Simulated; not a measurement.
Start from GeSe in the GeS type structure (space group Pnma, No. 62; a = 10.9616 Å, b = 3.8761 Å, c = 4.4314 Å; layered, stacked along the Cartesian x axis).

(Cell as relaxed with PBE-D3(BJ).)

Levels (PAW, earlier PAW set): PBE-D3(BJ) (420 eV, no spin-orbit coupling); r2SCAN+rVV10 (500 eV, without spin-orbit coupling).

Each level relaxes its own structure.

```csv
base,PBE-D3(BJ),r2SCAN+rVV10
volume per atom,23.54 Å³,23.66 Å³
band gap,0.73 eV,1.03 eV
```

Perturbation: a free-standing slab of 1 layer (4 atoms, 4 a layer) is cut normal to the stacking axis, with 15 Å of vacuum and the in-plane cell relaxed.

```tsv
quantity	PBE-D3(BJ)	r2SCAN+rVV10
band gap	1.12 eV	[?]
gap character	indirect, Γ–Z (78 % along) → Γ–X (80 % along)	[?]
in-plane lattice parameter a	3.961 Å	[?]
shift of the gap caused by the change	+0.39 eV	[?]
```

### Question
What does r2SCAN+rVV10 give?

### Answer

- band gap, r2SCAN+rVV10: 1.61 eV
- gap character, r2SCAN+rVV10: indirect, Γ–Z (75 % along) → Γ–X (80 % along)
- in-plane lattice parameter a, r2SCAN+rVV10: 3.766 Å
- shift of the gap caused by the change, r2SCAN+rVV10: +0.58 eV

PBE-D3(BJ)'s band gap lies 0.49 eV below r2SCAN+rVV10's; PBE-D3(BJ)'s in-plane lattice parameter a lies 0.1943 Å above r2SCAN+rVV10's; PBE-D3(BJ)'s shift of the gap caused by the change lies 0.198 eV below r2SCAN+rVV10's; the two agree on the gap character. The two levels end in clearly different cell shapes (a soft spacing or a collapse), which may drive these differences. Neither level is exact; r2SCAN+rVV10 is the comparison here, not a measurement.

Stability against distortions was not tested. The D3 term's C6 switches between coordination references near this geometry, which can add small steps to energies. k-point labels follow each cell's own Brillouin zone.
